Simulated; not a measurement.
Response to strain in LaAlO3

Take LaAlO3 (space group R-3c, No. 167; a = 5.368 Å, c = 13.110 Å (hexagonal axes)) as the base. Axes: x lies along a and z along c of the hexagonal cell.

Strains are applied to the cell and any free atomic positions relax; under stress the whole cell relaxes.

Level of theory: r2SCAN (PAW; 500 eV plane waves; spin-orbit coupling left out).

Candidates:
(a) isotropic strain −2.66 %
(b) tensor shear ε_xz = +2.54 %
(c) uniaxial stress, 5 GPa compression along z

For the base:

The band gap comes out as 4.39 eV.

Problem. Order them by band gap, lowest first.

Solution. (b) tensor shear ε_xz = +2.54 % (3.87 eV), (a) isotropic strain −2.66 % (4.23 eV), (c) uniaxial stress, 5 GPa compression along z (4.39 eV)

Beyond what the load breaks, stability against distortions was not tested.
